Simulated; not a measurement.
```xyz
1
Lattice="0.0052 1.9160 1.9160 1.9160 0.0052 1.9160 1.9212 1.9212 0.0000" Properties=species:S:1:pos:R:3 pbc="T T T"
Rh     0.0000     0.0000     0.0000
```

No spin polarisation.

The values are results of an electronic-structure code, PBE, PAW, cutoff 420 eV, no spin-orbit coupling, not measurements. k-mesh 29×29×29 (Γ-centred); smearing 0.1 eV (Fermi–Dirac).

Task: Predict the stress and band gap.

Result: The stress (xx, yy, zz, yz, xz, xy; compression positive) is (0.0, 0.0, 0.0, 0.0, 0.0, -1.0) GPa and the band gap comes out as zero.

The cells carry an imposed strain or load. Whether these cells are dynamically stable was not tested. The final runs are not spin-polarised. The cell was made from Rh in the fcc (Cu type) structure (space group Fm-3m, No. 225) by this change: tensor shear ε_xy = +0.27 %.
